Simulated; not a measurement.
ZnS under load (space group F-43m), PBE with spin-orbit coupling, rigid bands. Condition of this run: hydrostatic pressure of -3 GPa (compression positive) (the target of the relaxation). Band gap 2.02 eV, N_c = 1.93e18 cm⁻³ and N_v = 5.27e19 cm⁻³ at 300 K, conductivity masses of 0.181 mₑ (electrons) and 0.908 mₑ (holes). Take k_BT = 0.02585 eV.

### Question
Find the intrinsic carrier density and the intrinsic Fermi level.

### Answer
n_i = √(N_c N_v) exp(−E_g/2k_BT) = 1.01e19 × exp(−39.07) = 1.1e2 cm⁻³. The level lies (k_BT/2) ln(N_v/N_c) = 43 meV from mid-gap (positive towards the conduction band). Each 0.1 eV added to the gap lowers n_i by a factor of 6.9.

### Question
A film of it is 3 nm thick. Estimate the confinement energies in an infinite well.

### Answer
ħ²π²/(2m t²) = 0.376 eV·nm²/(m/mₑ × t²) gives 231 meV for electrons and 46.0 meV for holes, so the gap would widen to about 2.30 eV. Finite barriers and nonparabolic bands lower this, and with several valleys or bands the heaviest mass along the normal sets the lowest level, not this average.

### Question
What built-in voltage has an abrupt junction with N_A = 1e16 and N_D = 1e17 cm⁻³, all dopants ionised?

### Answer
V_bi = E_g/e − (k_BT/e) ln(N_c N_v/(N_A N_D)) = 2.02 − 0.02585 × 11.53 = 1.72 V, for the computed gap.

Rigid bands with the computed gap; masses take one relaxation time for all states. Geometry: cell and atoms relaxed with PBEsol.
